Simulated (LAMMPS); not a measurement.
MD of Ni (fcc) at zero pressure, 4000 atoms, as a liquid; each row is its own run.

Model: classical MD, pair style eam/alloy, file CuNi.eam.alloy, run in LAMMPS.

```csv
T (K),D(Ni) (cm²/s)
1380,2.44e-5
1560,3.66e-5
1730,4.82e-5
1900,5.95e-5
2420,0.000106
2760,0.000139
```

Task: Fit an Arrhenius law, ln y = a + b / x, to these rows (x is the first column, y the second) and predict the run at x = 2160.

Result: Least squares gives a = -7.1810 and b = -4761. The slope times kB gives an activation energy of 0.41 eV. At x = 2160 the fit predicts 8.39e-5 cm²/s. The run itself gave (8.0 ± 0.1) × 10^-5 cm²/s, so the fit is about 4 % high.

Caution (rows 1380 and 1560): the melting point that EAM-type CuNi.eam.alloy gives is about 1570 K, so the liquid at 1380 K is undercooled, and the one at 1560 K lies at or just under melting.

Errors of D are the spread over four groups of atoms in one short run; a floor of about 5 %, a picked value, is safer.
